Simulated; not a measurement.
Surface: beta-cristobalite SiO2(111) with single silanols, 2x2 cell, lowest Si atoms H-capped and held; cell 10.3 x 10.3 Å at 60°; in-plane lattice constant set by hand; about 7 Å thick over the host's atoms, 24 atoms held. All values below come from PBE-D3(BJ) (plane waves to 420 eV, PAW). k mesh 1 x 1 x 1. The slab states were run without spin polarisation. A thicker slab, a larger cell or a denser mesh can move such energies by a tenth of an eV or more. Energies are static: no zero-point or thermal part. Each state was relaxed from one prepared geometry.

End state of this step: TMG exchanges a ligand with a surface O-H group and alkane forms. Atoms near the product:

| atom | x (Å) | y (Å) | z (Å) |
|---|---|---|---|
| O(50) | 7.704 | 4.192 | 9.183 |
| H(51) | 6.380 | 3.594 | 11.405 |
| H(53) | 3.260 | 4.134 | 9.553 |
| Ga(a0) | 9.101 | 4.279 | 10.369 |
| C(a1) | 9.826 | 2.490 | 10.687 |
| H(a2) | 10.611 | 2.310 | 9.939 |
| H(a3) | 10.266 | 2.389 | 11.685 |
| H(a4) | 8.997 | 1.780 | 10.563 |
| C(a5) | 6.568 | 3.702 | 12.479 |
| H(a6) | 5.689 | 3.364 | 13.039 |
| H(a7) | 7.429 | 3.088 | 12.771 |
| H(a8) | 6.764 | 4.754 | 12.716 |
| C(a9) | 9.416 | 6.056 | 11.108 |
| H(a10) | 9.741 | 5.995 | 12.154 |
| H(a11) | 10.203 | 6.560 | 10.532 |
| H(a12) | 8.490 | 6.643 | 11.049 |

Q: What energy does it take to move CH4 into the gas, one a cell, with the surface relaxed behind it, and what are its closest contacts before it leaves?

A: 0.13 eV. Its closest contacts to the rest of the cell: H(51)...O(50) 2.65 Å, H(51)...Ga(a0) 2.99 Å, H(a7)...H(a4) 3.01 Å.

Here TMG is trimethylgallium. The cristobalite slab is an idealised model of a hydroxylated silica surface, not a relaxed bulk phase.
